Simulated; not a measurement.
## PdIn: strain along the normal

PdIn (CsCl type, Pm-3m, 17.132 Å³/atom at rest) under an equal strain ε in the (001) plane with the normal axis free, as in a coherent film. PBEsol in a plane-wave DFT program (PAW, default set), 420 eV, 18×18×18 Γ-centred mesh, Fermi-Dirac smearing 0.10 eV; ions are relaxed within the symmetry of each cell.

Here s stands for strain and y for normal strain.

```csv
strain (%),normal strain (%)
-3.00,?
-1.50,2.57
-1.00,1.70
-0.50,0.84
0.00,0.00
0.50,-0.80
1.00,-1.56
1.50,-2.30
```

Question: Using a straight line, estimate the missing y at s = -3.00 from the other rows, showing the fit.

Answer: Means: s 0, y 0.064. About the means, the sum of products is -11.385 and the sum of squares of s is 7.0000; the slope is their ratio. Least squares gives y = 0.064 - 1.6264·s. Residuals (row less fit): 0.066, 0.010, -0.037, -0.064, -0.051, 0.002, 0.076; standard error 0.060 (degrees of freedom: 5). The slope, -1.63 ± 0.02, is the elastic response of the normal axis, −2C12/C11 for this plane. At the withheld row, y = 0.064 - 1.6264 × (-3.0) = 4.943%. The calculation gives 5.25%, 0.307% above the prediction (4.1 % of the range of y, the withheld row included). The row lies outside the fitted rows, so this is an extrapolation. From the scatter of the fitted rows alone, a prediction at this place has a standard error of 0.094%, so the miss is 3.3 times that.

One order more, fitted to all 13 runs of the series, follows each to about 0.03, so the miss is the next term of a smooth law. In a metal these values are sensitive to mesh and smearing; energies are taken to zero smearing, stresses follow the free energy. Rows are the converged runs of the series near zero and its far end; series whose fitted rows scatter by over a few per cent of the range, as at a crossing or softening among them, aren't shown in this form. Most that stay on the fit to the last digits aren't either.
